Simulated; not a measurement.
Carrier doping in ZnSnP2

The reference is ZnSnP₂ in the chalcopyrite structure (space group I-42d, No. 122).

```
CELL_PARAMETERS angstrom
     -2.81086     2.81086     5.64074
      2.81086    -2.81086     5.64074
      2.81086     2.81086    -5.64074
ATOMIC_POSITIONS crystal
  Zn 0.75000 0.25000 0.50000
  Zn 0.00000 0.00000 0.00000
  Sn 0.25000 0.75000 0.50000
  Sn 0.50000 0.50000 0.00000
  P  0.10053 0.12500 0.47553
  P  0.64947 0.62500 0.52447
  P  0.37500 0.89947 0.02447
  P  0.87500 0.35053 0.97553
```

Carriers are added at fixed cell with a uniform background; the Fermi–Dirac width is that of 300 K.

All numbers come from an electronic-structure code, PBEsol, PAW, cutoff 420 eV, no SOC.

Notes on the quantities. Fermi level from band edge: Fermi level relative to the doped band's edge (positive inside the band; to 0.05 eV).

```tsv
variant	gap between the host's bands	Fermi level from band edge	largest internal atomic displacement
undoped	0.80 eV	–	–
electrons 2.0×10^21 cm⁻³	?	+0.55 eV	0.014 Å
electrons 1.0×10^22 cm⁻³	0.59 eV	+0.85 eV	?
holes 2.0×10^21 cm⁻³	0.81 eV	?	–
holes 7.0×10^21 cm⁻³	0.84 eV	+0.80 eV	0.020 Å
holes 1.0×10^22 cm⁻³	0.87 eV	?	0.025 Å
```

### Question
Some entries are withheld; estimate them.

### Answer

- electrons 2.0×10^21 cm⁻³, gap between the host's bands: 0.76 eV
- electrons 1.0×10^22 cm⁻³, largest internal atomic displacement: 0.081 Å
- holes 2.0×10^21 cm⁻³, Fermi level from band edge: +0.40 eV
- holes 1.0×10^22 cm⁻³, Fermi level from band edge: +0.90 eV

Charged cell with a jellium background: band edges are those of the host's band count, energies are not comparable with the neutral cell, and many-body gap narrowing is missing. No phonon test of stability was made.
